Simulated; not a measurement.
**Sensitivity of a calculation on a (111) slab of TiPbO3 (cut from a parent of space group no. 221; 15 atoms in the cell) to its settings**

```
PbTiO3
1.0
    5.50700     0.00000     0.00000
    2.75350     4.76920     0.00000
    0.00000     0.00000    19.72890
Ti Pb O
3 3 9
Direct
  0.63860   0.30570   0.35481
  0.30527   0.97237   0.47096
  0.97193   0.63903   0.58711
  0.97193   0.63903   0.41289
  0.63860   0.30570   0.52904
  0.30527   0.97237   0.64519
  0.97193   0.13903   0.41289
  0.47193   0.13903   0.41289
  0.47193   0.63903   0.41289
  0.63860   0.80570   0.52904
  0.13860   0.80570   0.52904
  0.13860   0.30570   0.52904
  0.30527   0.47237   0.64519
  0.80527   0.47237   0.64519
  0.80527   0.97237   0.64519
```

Base run A: PBE, PAW files, self-consistent single point.

Its settings: basis.ecutwfc = 420 eV; kpoints.mp_grid.grid = 4 4 1; hamiltonian.xc = pbe; hamiltonian.pseudopotentials = {kind: paw} (the program's default PAW files); scf.occupations.method = methfessel_paxton; scf.occupations.width = 0.136 eV.

The starting cell comes from a database of computed structures (which also holds hypothetical and non-ambient phases and stackings), without a prior relaxation at this level. The slab is cut from that crystal, and its faces are unrelaxed. Its lattice was rescaled in the plane by a random factor within 2.5 % of one. Spin-orbit coupling is off. Spin polarisation is off, so a magnetic state, if there is one, cannot be reached. The two faces of this cut differ, and no dipole correction was used. In the base run, forces exceed 1 eV/Å.

ΔF is the free energy per atom less that of run A. A dash stands where there is no value to compare (another energy zero or no entropy term, no result, no spin, no clean gap, or a mesh too coarse for one). Absolute energies have different zeros for different potentials, functionals, Hubbard and dispersion terms and are not compared across them.

Run A gave: largest force (eV/Å) 6.075.

Runs:
- B: hamiltonian.xc: pbe → rpbe [RPBE]
- C: hamiltonian.dispersion: default → d3bj [PBE-D3BJ]
- D: vacuum of 10 angstrom (first run: 14 Å)
- E: scf.occupations.width: 0.136 eV → 0.5 eV
- F: scf.convergence.dr2_threshold: default (1e-07 eV) → 1e-05 eV
- G: scf.mixing.preconditioner: default (the program chose LDOS) → none
- H: scf.algorithm: default → direct_min

Question: What does run D change against A?

Answer: The free energy drops by 2.0 meV/atom and the largest force goes from 6.075 to 6.052 eV/Å.

Question: What does run B change against A?

Answer: The largest force goes from 6.075 to 5.772 eV/Å.

```csv
run,ΔF (meV/atom),largest force (eV/Å)
A,0.00,6.075
B,–,5.772
C,–,6.191
D,-2.0,6.052
E,-5.2,5.789
F,0.00,6.075
G,0.00,6.075
H,0.00,6.075
```

Keys are those of the program.
